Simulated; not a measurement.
Structures of equal composition on the (111) surface of fcc Au: a pseudomorphic layer of Hf in the host's stacking; a pseudomorphic layer of Hf in the other hollow. The slabs share one bottom face, and each structure is named by its start. These are constructed structures in small cells; real faces may alloy, dewet or reconstruct in larger ones, and not all known structures of the face are among them. Slabs of six Au planes (about 12 Å without the Hf layer), Fermi-Dirac smearing of 0.1 eV. Bottom of the slabs: a bare face, its two planes held. Relaxed from the named starts with such symmetry as they have, on meshes of like density; energies extrapolated to zero smearing; no spin-orbit coupling, no U. Spin-polarised runs, if any, are marked in brackets, and their order is one that fits the cell; the others ran without spin.

Method: PBE (plane waves to 420 eV, PAW).

Question: Order them by energy per 1x1 cell (lowest first) at the level PBE.

Answer: a pseudomorphic layer of Hf in the host's stacking (0.000 eV), a pseudomorphic layer of Hf in the other hollow (0.025 eV)
